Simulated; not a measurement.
The parent structure is CsPbBr3 in the cubic perovskite structure (space group Pm-3m, No. 221).

```yaml
crystal:
  lattice:
    - [6.00278, 0.00000, 0.00000]
    - [0.00000, 6.00278, 0.00000]
    - [0.00000, 0.00000, 6.00278]
  atoms:
    - { symbol: Cs, position: [0.00000, 0.00000, 0.00000] }
    - { symbol: Pb, position: [0.50000, 0.50000, 0.50000] }
    - { symbol: Br, position: [0.50000, 0.00000, 0.50000] }
    - { symbol: Br, position: [0.00000, 0.50000, 0.50000] }
    - { symbol: Br, position: [0.50000, 0.50000, 0.00000] }
```

Cartesian axes are those of the cell as printed.

Level of theory: PBE, without spin-orbit coupling.

Perturbation: uniaxial strain ε_zz = +3.00 %, all other strain components held at zero; the atoms relax in the strained cell.

### Question
Predict the stress tensor and what it implies for the stiffness.

### Answer
Stress of the strained cell less that of the base (GPa, compression positive):
```
  -0.19    0.00    0.00
   0.00   -0.19    0.00
   0.00    0.00   -1.06
```

Then −Δσ_ii/ε with ε = 0.0300 gives secant stiffness values (nonlinear terms included at this strain): C33 ≈ 35 GPa.

As a check, the harmonic strain energy −½ V₀ Δσ:ε is 4.3 meV/atom; the computed energy rise is 4.6 meV/atom.

Stability against distortions was not tested. Many cubic perovskites are stable only at high temperature; tilts and polar distortions were not tested. This is not the structure that CsPbBr3 has at room temperature and ambient pressure.
